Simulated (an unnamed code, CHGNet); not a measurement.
For SiO2 (P4₁2₁2, No. 92), the machine-learned potential CHGNet-r²SCAN (trained on r²SCAN data) gives:

```
Quantity               Value
-------------------  -------
lattice constant a   4.978 Å
lattice parameter c  6.913 Å
```

Task: What does r²SCAN (unnamed code, plane waves, PAW) give for the same quantities?

Result: 
- lattice constant a: 4.980 Å (almost unchanged)
- lattice parameter c: 6.917 Å (almost unchanged)

Unless a cell is named, each level is at its own relaxed cell (CHGNet-r²SCAN 14.27, r²SCAN 14.30 Å³/atom).

The unnamed code's density-functional and Hartree–Fock values are scalar-relativistic unless marked +SOC, with PAW data made under PBE.
